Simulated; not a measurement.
Take GaN in the rock salt structure (space group Fm-3m, No. 225; a model cell) as the base.

```
CELL_PARAMETERS angstrom
      0.00000     2.10974     2.10974
      2.10974     0.00000     2.10974
      2.10974     2.10974     0.00000
ATOMIC_POSITIONS crystal
  Ga 0.50000 0.50000 0.50000
  N  0.00000 0.00000 0.00000
```

All numbers come from an electronic-structure code, PBEsol, PAW, cutoff 420 eV, no SOC.

One change was made to it. Results:

```csv
quantity,base,after
shortest interatomic distance,2.110 Å,2.101 Å
band gap,0.54 eV,0.62 eV
```

What was done to the base?
(A) pressure −2 GPa
(B) pressure 3 GPa
(C) pressure 0.7 GPa

B, pressure 3 GPa. For comparison, the band gap in the other runs: pressure −2 GPa gives 0.49 eV; pressure 0.7 GPa gives 0.56 eV.

Load acts through the strain it causes; cell and atoms are relaxed under it. No phonon test of stability was made. The base started in Pnma and relaxed to Fm-3m at this level. This is not the structure that GaN has at room temperature and ambient pressure.
